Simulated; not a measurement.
An input (Kohn–Sham DFT with the PBE functional, run with PAW and 420 eV plane waves, spin-orbit coupling left out):

Input:
```yaml
crystal:
  lattice:
    - [3.4169169926, 0, 0]
    - [0, 3.4169169926, 0]
    - [1.7084584963, -1.7084584963, 2.4713158528]
  atoms:
    - { symbol: Y, position: [0, 0, 0] }
    - { symbol: N, position: [0.5, 0.5, 0] }
basis: { ecutwfc: 420, ecutrho_ratio: 4, xc_grid: 2, fft_grid_basis: typed }
kpoints: { mp_grid: { grid: [12, 12, 12] } }
hamiltonian:
  xc: pbe
  dispersion: none
  pseudopotentials: { kind: paw }
scf: { occupations: { method: fermi_dirac, width: 0.05 } }
relax: { f_tol: 0.005, max_steps: 50, cell: { stress_tol: 0.01, fix: [a, b, gamma] } }
output: { forces: true, stress: true }
checkpoint: { write: state.ck, write_every: 1000 }
```

Question: Which symmetry and how many k-points will the program report, and about how many plane waves at Γ?

Answer: Space group I4/mmm (ITA 139) with 16 operations, k-points 163 of 1728, and 553 plane waves at Γ.

Question: And the final pressure?

Answer: 3.89 GPa (compression positive).

The cells carry an imposed strain or load. No phonon test of stability was made. The cell was made from YN in the rock salt structure (space group Fm-3m, No. 225) by this change: biaxial strain −1.50 %, plane normal [001], relaxed out of plane.
